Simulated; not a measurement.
Data:

End structure of a 2x1 cell of the clean, unreconstructed (0001) surface of hcp Ru:

```xyz
8
Lattice="5.4428 0.0000 0.0000 -1.3607 2.3568 0.0000 0.0000 0.0000 25.5000" Properties=species:S:1:pos:R:3 pbc="T T T"
Ru     1.3607     0.7856     9.5965
Ru     4.0821     0.7856     9.5965
Ru     0.0000     1.5712    11.6704
Ru     2.7214     1.5712    11.6704
Ru     1.3607     0.7856    13.8296
Ru     4.0821     0.7856    13.8296
Ru     0.0000     1.5712    15.9035
Ru     2.7214     1.5712    15.9035
```

Set-up: 8 atoms, 6.3 Å thick at the start (thin: gaps and levels are the slab's own); mesh 6x12x1; 0.1 eV smearing; dipole correction on; 4 atoms held, the rest relaxed; symmetry of the start imposed; no spin, no spin-orbit, no U.

Q: Estimate the work function of the top face that PBE returns for this input.

A: 5.00 eV
